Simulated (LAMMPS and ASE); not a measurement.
Interatomic potentials scored against PBE on 6 thermal frames of S melt or glass, 64 atoms, from CHGNet MD at 460 K and 0 GPa (started from the melt; by its diffusion the run was liquid). The cubic cell's edge is 13.64 Å, which makes this melt much less dense than real liquid sulfur.

Reference: DFT, PBE, plane waves, the unnamed code's default PAW set, run with the unnamed code without spin polarisation (broken S chains and small fragments can carry moments) and at one k-point, whose own sampling error enters the misses (most for metals); rms force 0.97 eV/Å, static pressure 1.6 GPa, which carries the basis error of a finite cutoff. Potentials ran in LAMMPS and ASE. The frames were drawn by CHGNet 0.3.0, so they show the melt as that model has it, not as PBE would. The MPtrj networks were trained on PBE and PBE+U, and their training set holds relaxations of crystals, many of these compositions among them. Potentials trained on another functional, or fitted to measurement, also carry the gap between that and the reference.

- CHGNet r2SCAN: CHGNet transfer-learned on r2SCAN data
- CdTeZnSeHgS0.sw: classical MD, LAMMPS pair style sw, file CdTeZnSeHgS0.sw (outside the ground it was made for)
- SevenNet-0: SevenNet-0, trained on MPtrj
- CHGNet 0.3.0: CHGNet 0.3.0, trained on MPtrj (PBE and PBE+U)
- MoS.rebomos: classical MD, LAMMPS pair style rebomos, file MoS.rebomos (outside the ground it was made for)
- fitted Lennard-Jones: Lennard-Jones 12-6 pair potential, with sigma and epsilon fitted to these very forces
- SevenNet-l3i5: SevenNet-l3i5, trained on MPtrj

Question: Which of these can stand in for the reference forces here, and which do worse than predicting no force at all?

Answer: Best of all: SevenNet-l3i5, 43 % of the rms force. Best of those that run as cheap classical or fitted potentials: fitted Lennard-Jones, 80 %. Within 20 %: none. Worse than zero force: CdTeZnSeHgS0.sw, MoS.rebomos. All, as per cent of the rms force: SevenNet-l3i5 43, SevenNet-0 56, CHGNet 0.3.0 76, fitted Lennard-Jones 80, CHGNet r2SCAN 81, MoS.rebomos 305, CdTeZnSeHgS0.sw 2461.
